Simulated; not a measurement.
A self-consistent single point of Fe₃Ge (I4mm, 4 atoms in the cell) with the unnamed code.

Level of theory: PBEsol, default PAW files made with PBE (plane waves; the unnamed code).

The change in words: lattice scaled by 0.98; kpoints.mp_grid.grid: 8 8 8 → 9 9 9. Reference geometry:
```
Fe3Ge
1.0
    0.00000     2.86696     2.86696
    2.86696     0.00000     2.86696
    2.86696     2.86696     0.00000
Fe Ge
3 1
Direct
  0.50872   0.50872   0.49128
  0.25000   0.25000   0.25000
  0.75000   0.75000   0.75000
  0.00000   0.00000   0.00000
```
Moments meant for the start (each program seeds them in its own way; μB, in the order of the atoms Fe Fe Fe Ge): 4.0 4.0 4.0 0.0.

Reference input (self-consistent single point, DFT, PBEsol, plane waves, default PAW files made with PBE): basis.ecutwfc = 30.9 Ry; kpoints.mp_grid.grid = 8 8 8; hamiltonian.xc = pbesol; hamiltonian.pseudopotentials = {kind: paw} (the program's default PAW files); magnetization.spin_polarized = true; scf.occupations.method = gaussian; scf.occupations.width = 0.0073 Ry. This run's input differs from it in these lines:

Unnamed-code input:
```diff
@@ -2,5 +2,5 @@
   lattice:
-    - [0.000000, 2.866958, 2.866958]
-    - [2.866958, 0.000000, 2.866958]
-    - [2.866958, 2.866958, 0.000000]
+    - [0.000000, 2.809619, 2.809619]
+    - [2.809619, 0.000000, 2.809619]
+    - [2.809619, 2.809619, 0.000000]
   atoms:
@@ -13,3 +13,3 @@
 kpoints:
-  mp_grid: { grid: [8, 8, 8] }
+  mp_grid: { grid: [9, 9, 9] }
 hamiltonian:
```

The program printed (abridged):

```
SCF iter   1: F=—  HF=-17600.743820 eV  |F-HF|=—  |Δ(HF+E_count)|=         —  Δρ=2.28e-1 (↑2.28e-1 ↓1.31e-1)  dr2=3.89e0  dr2_m=1.27e1  M=5.903 μB ∫|m|=6.145 μB  β_m=0.30  ethr=3.10e-3  ⟨swp⟩=6.7  Hψ=24002  notcnv=0  defer=32
Mixer restart at iter 1: flushing history
all-band conjugate gradients solve this SCF's bands
preconditioner: auto → Kerker (q_TF=auto, 2.885 Å⁻¹)
   [... lines left out ...]
SCF iter  14: F=—  HF=-17600.668339 eV  |F-HF|=—  |Δ(HF+E_count)|=   8.45e-8  Δρ=1.15e-5 (↑5.76e-6 ↓1.15e-5)  dr2=8.86e-8  dr2_m=8.32e-9  M=5.067 μB ∫|m|=5.393 μB  β_m=0.96  ethr=1.72e-10  ⟨swp⟩=2.0  Hψ=8199  notcnv=0  defer=752
SCF iter  15: F=-17600.668339 eV  HF=-17600.668339 eV  |F-HF|=1.39e-8  |Δ(HF+E_count)|=   1.51e-8  Δρ=4.45e-6 (↑1.51e-6 ↓4.45e-6)  dr2=1.53e-8  dr2_m=1.05e-9  M=5.067 μB ∫|m|=5.393 μB  ethr=1.43e-10  ⟨swp⟩=7.0  Hψ=28120  notcnv=0
SCF 1 converged in 15 iterations: F = -17600.668339 eV  dr2 = 1.53e-8
Magnetization: 5.0669 μB (33.5334 up, 28.4666 down)
Absolute magnetization: 5.3940 μB (∫|ρ↑−ρ↓|, with the PAW one-centre terms)
Spin contamination: 0.0704 ħ² per cell (⟨S²⟩ above its minimum at these occupations)
Per-site moments (μB) at R_I (Å): [(2.51992419108858, 0.9921632208900877), (1.3192773367674002, 0.9921632208900879), (1.319277336767401, 0.9921632208900877), (-0.039277036908018474, 1.003695589444115)]
Free energy (F): -17600.668339 eV
Internal energy: -17600.653699 eV  (E = F + TS)
E sigma→0 (E₀):  -17600.661019 eV
Entropy (-TS):   -0.014640 eV (-3.660 meV/atom)
Fermi energy:    19.573771 eV
--- Forces (eV/Å), atoms counted from 1 ---
  atom   1  Fe     0.00000000     0.00000000    -0.41681493
  atom   2  Fe     0.00000000     0.00000000     0.16322430
   [... lines left out ...]
  atom   4  Ge    -0.00000000     0.00000000     0.09035896
--- Stress (GPa, compression-positive) ---
        1.647209       0.000000      -0.000000
        0.000000       1.647209       0.000000
       -0.000000       0.000000       1.610370
  P = ⅓ Tr σ = 1.6349 GPa (16.349 kbar)
  The stress holds the Pulay correction. Without it, at fixed plane waves, as pw.x and ABINIT print it: P = 1.5399 GPa
```

The run converged in 15 iterations. Against the reference run the free energy drops by 21.4 meV/atom, the pressure goes from -10.16 to 1.63 GPa, the largest force goes from 0.332 to 0.417 eV/Å and the size of the net moment goes from 1.35 to 1.27 μB/atom.

The starting cell comes from a database of computed structures (which also holds hypothetical and non-ambient phases and stackings), without a prior relaxation at this level. Its lattice was rescaled by up to half a per cent. One atom was moved a little off its site on purpose. For this run, on top of that: lattice scaled by 0.98. The magnetic order is the one reached from the typed start; others were not searched systematically. The unnamed code's pressure includes its estimate of the finite-basis (Pulay) stress.

Cost on one core of a shared machine: roughly 40 s.
